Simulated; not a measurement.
The starting structures come from a database of crystals and need not be the phases stable at ambient conditions.

 Where the default PAW files enter, the runs use the earlier of the program's two default sets.

Consider the following.

```
LiNbO3
1.0
    5.26944     0.00000     0.00000
   -2.63472     4.56347     0.00000
    2.63472     1.52116     4.63437
Li Nb O
2 2 6
Direct
  0.50000   0.75000   0.75000
  0.50000   0.25000   0.25000
  0.00000   0.50000   0.50000
  0.00000   0.00000   0.00000
  0.50000   0.62963   0.25000
  0.50000   0.37037   0.75000
  0.12036   0.87037   0.25000
  0.87964   0.12964   0.75000
  0.87964   0.25000   0.25000
  0.12037   0.75000   0.75000
```

Space group of this cell: R-3c, the non-polar structure, not the ferroelectric ground state. The cell is taken as given; by r2SCAN its mean pressure is -9.4 GPa.

The numbers are results of r2SCAN (plane waves, PAW), not measurements.

The current runs along the normal of the first two printed vectors; no spin-orbit coupling. Scaled by the factor s: all lengths (ions clamped). Meshes 8×8×8 and 12×12 across the current in all rows. κ is read at the sampled energy nearest mid-gap: 1.575, 1.47 and 1.235 eV above the valence top for s = 0.98, 1.00 and 1.02, where the gaps on the mesh are 3.04, 2.81 and 2.58 eV. The first two energies thus lie slightly above mid-gap and the last slightly below, which also enters the slope.

```csv
s,mean pressure (GPa),slowest mid-gap decay constant κ (1/Å)
0.98,3.4,?
1.00,-9.4,0.296
1.02,-18.9,0.288
```

Take the slope of the slowest mid-gap decay constant κ against ln s from the two given rows, extrapolate to s = 0.98, and say what the run there gives.

Slope = (0.288 − 0.296) / ln 1.02 = -0.404 1/Å. The line gives 0.296 + (-0.404) × ln 0.98 = 0.304 1/Å. The run gives 0.303 1/Å, 0.001 1/Å under the line. So small a difference can't be read as curvature, since the sampled energies don't sit at the same place in the gap.
